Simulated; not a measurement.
CaS, response to strain

The reference is CaS in the rock salt structure (space group Fm-3m, No. 225).

```
CaS
1.0
    0.00000     2.85601     2.85601
    2.85601     0.00000     2.85601
    2.85601     2.85601     0.00000
Ca S
1 1
Direct
  0.00000   0.00000   0.00000
  0.50000   0.50000   0.50000
```

Cartesian axes are those of the cell as printed.

Strains are applied to the cell and any free atomic positions relax; under biaxial strain the out-of-plane vector relaxes too.

All numbers come from PBE, no SOC.

| biaxial strain, plane normal [001], relaxed out of plane (%) | out-of-plane strain (%) |
|---|---|
| -3 | 1.21 |
| -2.5 | 1.00 |
| -2 | 0.79 |
| -1.5 | 0.59 |
| -1 | ? |
| -0.5 | 0.18 |
| 0 | 0.00 |

**Question.** Fit ε⊥ = −νε + γε² (strains in %) to the rows shown and predict the withheld row.

**Answer.** Least squares on the printed values gives ν = 0.38 (the biaxial Poisson response) and γ = 0.009 (largest residual 0.01 %); this predicts 0.39 %, and the run gives 0.39 %, in agreement.

No phonon test of stability was made.
